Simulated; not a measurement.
SiGe (model structure, started from the NiAs type with Ge on the Ni sites and Si on the As sites, P6₃/mmc, No. 194, 4 atoms in the cell): properties by level of theory

```json
[
 {"level (code)": "PBE", "equilibrium lattice constant a (Å)": "3.598", "c axis length (Å)": "(withheld)", "enthalpy of formation (eV/atom)": "0.396"},
 {"level (code)": "PBEsol", "equilibrium lattice constant a (Å)": "(withheld)", "c axis length (Å)": "6.465", "enthalpy of formation (eV/atom)": "0.317"},
 {"level (code)": "PBE-D3(BJ)", "equilibrium lattice constant a (Å)": "(withheld)", "c axis length (Å)": "6.463", "enthalpy of formation (eV/atom)": "0.333"}
]
```

### Question
Complete the blanks.

### Answer

- PBE, c axis length (Å): 6.505
- PBEsol, equilibrium lattice constant a (Å): 3.539
- PBE-D3(BJ), equilibrium lattice constant a (Å): 3.535

The program's density-functional and Hartree–Fock values are scalar-relativistic unless marked +SOC, with PAW data made under PBE.

Static lattice: no zero-point or thermal effects.

A model structure was made by putting elements into a prototype or built by hand; it is no filed structure, need not be a known phase, and can be a saddle point held by its symmetry.
